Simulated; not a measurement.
**MgTe (model structure, started from the h-BN type, P6₃/mmc, No. 194, 4 atoms in the cell): properties by level of theory**

| level (code) | lattice parameter a (Å) | c axis length (Å) |
|---|---|---|
| PBE | 4.901 | 6.227 |
| PBEsol | [?] | 6.119 |
| PBE-D3(BJ) | [?] | 6.125 |

Question: What belongs in the gaps?

Answer: 
- PBEsol, lattice parameter a (Å): 4.860
- PBE-D3(BJ), lattice parameter a (Å): 4.831

The program's density-functional and Hartree–Fock values are scalar-relativistic unless marked +SOC, with PAW data made under PBE.

Static lattice: no zero-point or thermal effects.

A model structure was made by putting elements into a prototype or built by hand; it is no filed structure, need not be a known phase, and can be a saddle point held by its symmetry.
